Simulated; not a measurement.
This concerns the formation energy of PtS2 (CdI2 type, P-3m1) from the elements. Reaction: 2 S (Fddd) + Pt (fcc) → PtS2 (CdI2 type). The sign is products less reactants. The value is per atom of the solid.

PtS2 (CdI2 type, P-3m1), 3 atoms in the cell. Conventional cell: a = 3.5831 Å, b = 3.5831 Å, c = 4.6606 Å, α = 90.00°, β = 90.00°, γ = 120.00°.

The program with PAW potentials; structures come from PBE+D3(BJ) relaxations, nuclei static, no net charge. The program runs with its PAW set soft_1. Other levels take these structures. The lattices are those relaxed with PBE+D3(BJ), so at other levels the solids can be strained, which adds to the spread. Larger cells are relaxed from a start prepared with the learned potential CHGNet, on a coarser mesh till forces fall under 0.03 eV/Å, which some starts already meet. A dispersion term (D3(BJ), or D4 for r2SCAN) was computed beside these levels and is taken off wherever the name lacks it. Space groups of crystals are read within 0.01 Å. Spin-orbit coupling is left out.

Measured enthalpy at 298 K, from tabulated formation enthalpies: -0.38 eV/atom (as tabulated in Zhang and co-workers, 2018, doi:10.1038/s41524-018-0065-z). It holds thermal and zero-point parts that the computed values lack, which would shift all levels alike, taken here as about 0.04 eV/atom at most.

Problem. How far does each level (LDA, PBEsol, r2SCAN) fall from the measured value, and which comes closest?

Solution. 
| Functional | computed (eV/atom) | computed less measured |
|---|---|---|
| r2SCAN | -0.42 | -0.04 |
| PBEsol | -0.43 | -0.05 |
| LDA | -0.48 | -0.10 |

r2SCAN comes closest here; LDA misses by 0.10 eV/atom.
